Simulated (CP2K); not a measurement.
**Predicting one run from its neighbours: the energy of slabs against their depth, a (110) slab of CsBr (cut from a parent of space group no. 221; 8 atoms in the cell)**

```yaml
crystal:
  lattice:
    - [4.26855, 0.00000, 0.00000]
    - [0.00000, 6.03664, 0.00000]
    - [0.00000, 0.00000, 23.05489]
  atoms:
    - { symbol: Cs, position: [0.00000, 0.50000, 0.30362] }
    - { symbol: Br, position: [0.50000, 0.00000, 0.30362] }
    - { symbol: Cs, position: [0.00000, 0.00000, 0.43454] }
    - { symbol: Br, position: [0.50000, 0.50000, 0.43454] }
    - { symbol: Cs, position: [0.00000, 0.50000, 0.56546] }
    - { symbol: Br, position: [0.50000, 0.00000, 0.56546] }
    - { symbol: Cs, position: [0.00000, 0.00000, 0.69638] }
    - { symbol: Br, position: [0.50000, 0.50000, 0.69638] }
```
(The smallest cell of the table.)

Computed with PBE, GPW, DZVP-MOLOPT-SR-GTH basis, GTH-PBE potentials (GTH_POTENTIALS) run with CP2K.

Base settings: CUTOFF = 500 Ry; REL_CUTOFF = 60 Ry; SMEAR/METHOD = FERMI_DIRAC; ELECTRONIC_TEMPERATURE = 232.09 K; KPOINTS/SCHEME = MONKHORST-PACK 3 2 1; GAMMA_CENTERED = T; XC_FUNCTIONAL = PBE; Cs/BASIS_SET = DZVP-MOLOPT-SR-GTH; Cs/POTENTIAL = GTH-PBE-q9; Br/BASIS_SET = DZVP-MOLOPT-SR-GTH.

The starting cell has typed, rounded lattice constants, without a prior relaxation at this level. The slab is cut from that crystal, and its faces are unrelaxed. Its lattice was rescaled by up to half a per cent. Spin polarisation is off, though cut faces can carry moments; a gap of a slab can lie between surface states. Values carry the incompleteness of an atom-centred basis.

Deep slabs follow E = 2Aγ + N·e, so a straight line through E against N gives the surface energy without a separate bulk run; a round N·e is taken off to keep the numbers short. The area A is 25.768 Å².

| atoms N | E − N·(-458.257 eV) (eV) |
|---|---|
| 8 | 0.2269 |
| 10 | 0.1809 |
| 12 | ? |
| 16 | 0.0445 |
| 18 | -0.0007 |

Fit the line to the 4 rows given and predict the withheld one.

Means: x̄ = 13.000, ȳ = 0.11290. Σ(x − x̄)(y − ȳ) = -1.547 and Σ(x − x̄)² = 68.00, so b = -0.02275 and a = ȳ − b·x̄ = 0.40865; γ = a/2A = 0.127 J/m² (unrelaxed) and e = -458.2797 eV per atom. The largest residual of the fitted rows is 0.00025. At x = 12 the line gives 0.1356 eV. The run gave 0.1351 eV, a miss of 0.0005 eV. The table is a window of a longer ladder. The rows were chosen because the form fits them, the withheld one included, so this shows the method and is no test of the form.

Left out of this page: 2 runs of the series outside the window shown, repeating another row's setting, or not comparable.
